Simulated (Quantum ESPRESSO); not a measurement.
**Parameter sweep on Y (P6_3/mmc, 2 atoms in the cell)**

```
Y
1.0
    3.56681     0.00000     0.00000
   -1.78340     3.08894     0.00000
    0.00000     0.00000     5.75687
Y
2
Direct
  0.33333   0.66667   0.25000
  0.66667   0.33333   0.75000
```
Moments meant for the start (each program seeds them in its own way; μB, in the order of the atoms Y Y): 1.0 1.0.

Base run A: LDA (PZ), GBRV 1.5 ultrasoft (LDA) pseudopotentials (Quantum ESPRESSO 7.5), self-consistent single point.

Its settings: ecutwfc = 40 Ry; ecutrho = 320 Ry; occupations = smearing; smearing = gaussian; degauss = 0.0073499 Ry; nspin = 2; potentials = {Y: y_lda_v1.4.uspp.F.UPF}; K_POINTS = automatic 11 11 6 0 0 0; conv_thr = 1e-10 Ry; mixing_beta = 0.3.

The starting cell comes from a database of computed structures (which also holds hypothetical and non-ambient phases and stackings), without a prior relaxation at this level. Its lattice was rescaled by a random factor within 2.5 % of one. The starting moments vanished: the run ended non-magnetic.

```json
[
 {"run": "A", "change": "base", "pressure (GPa)": "-2.58", "size of the net moment (μB/atom)": "0.00"},
 {"run": "B", "change": "pseudopotentials: {Y: y_lda_v1.4.uspp.F.UPF} → {Y: Y_pbe_v1.uspp.F.UPF} [PBE]", "pressure (GPa)": "1.43", "size of the net moment (μB/atom)": "0.00"},
 {"run": "C", "change": "pseudopotentials: {Y: y_lda_v1.4.uspp.F.UPF} → {Y: Y_pbe_v1.uspp.F.UPF}; input_dft: default → pbesol [PBEsol]", "pressure (GPa)": "-0.60", "size of the net moment (μB/atom)": "0.00"},
 {"run": "D", "change": "pseudopotentials: {Y: y_lda_v1.4.uspp.F.UPF} → {Y: Y_pbe_v1.uspp.F.UPF}; input_dft: default → rpbe [RPBE]", "pressure (GPa)": "3.15", "size of the net moment (μB/atom)": "0.27"},
 {"run": "E", "change": "pseudopotentials: {Y: y_lda_v1.4.uspp.F.UPF} → {Y: Y_pbe_v1.uspp.F.UPF}; input_dft: default → revpbe [revPBE]", "pressure (GPa)": "2.75", "size of the net moment (μB/atom)": "0.32"},
 {"run": "F", "change": "pseudopotentials: {Y: y_lda_v1.4.uspp.F.UPF} → {Y: Y_pbe_v1.uspp.F.UPF}; input_dft: default → blyp [BLYP]", "pressure (GPa)": "2.52", "size of the net moment (μB/atom)": "0.00"},
 {"run": "G", "change": "pseudopotentials: {Y: y_lda_v1.4.uspp.F.UPF} → {Y: Y_pbe_v1.uspp.F.UPF}; input_dft: default → wc [Wu-Cohen GGA]", "pressure (GPa)": "-0.66", "size of the net moment (μB/atom)": "0.00"},
 {"run": "H", "change": "pseudopotentials: {Y: y_lda_v1.4.uspp.F.UPF} → {Y: Y_pbe_v1.uspp.F.UPF}; input_dft: default → pw91 [PW91]", "pressure (GPa)": "1.08", "size of the net moment (μB/atom)": "0.00"},
 {"run": "I", "change": "pseudopotentials: {Y: y_lda_v1.4.uspp.F.UPF} → {Y: Y_pbe_v1.uspp.F.UPF}; input_dft: default → vdw-df2 [vdW-DF2]", "pressure (GPa)": "2.87", "size of the net moment (μB/atom)": "0.00"},
 {"run": "J", "change": "pseudopotentials: {Y: y_lda_v1.4.uspp.F.UPF} → {Y: Y_pbe_v1.uspp.F.UPF}; input_dft: default → vdw-df-cx [vdW-DF-cx]", "pressure (GPa)": "-0.57", "size of the net moment (μB/atom)": "0.00"},
 {"run": "K", "change": "pseudopotentials: {Y: y_lda_v1.4.uspp.F.UPF} → {Y: Y_pbe_v1.uspp.F.UPF}; input_dft: default → rvv10 [rVV10]", "pressure (GPa)": "1.08", "size of the net moment (μB/atom)": "0.00"}
]
```

Run J against A: The pressure goes from -2.58 to -0.57 GPa.

Run D against A: The pressure goes from -2.58 to 3.15 GPa and the size of the net moment goes from 0.00 to 0.27 μB/atom.
